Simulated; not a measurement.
For SnTe (model structure, started from the wurtzite type, P6₃mc, No. 186, 4 atoms in the cell), PBE (plane waves, PAW) gives:

lattice parameter a: 5.435 Å
lattice parameter c: 6.500 Å
formation enthalpy: -0.193 eV/atom

### Question
What does PBE-D3(BJ) (PAW) give for the same quantities?

### Answer

- lattice constant a: 5.424 Å (decreases by 0.2 %)
- lattice parameter c: 6.555 Å (grows by 0.8 %)
- formation enthalpy: -0.084 eV/atom (moves by +0.109 eV/atom)

Changes are worked out from the printed values.

Unless a cell is named, each level is at its own relaxed cell (PBE 41.57, PBE-D3(BJ) 41.76 Å³/atom).

Levels without +SOC leave out spin–orbit coupling, which shifts energies and cells of such heavy elements.

Caveats: a distance lies near a switch of the dispersion term, which can move the cell (PBE-D3(BJ)). The program's density-functional and Hartree–Fock values are scalar-relativistic unless marked +SOC, with PAW data made under PBE.

A model structure was made by putting elements into a prototype or built by hand; it is no filed structure, need not be a known phase, and can be a saddle point held by its symmetry.
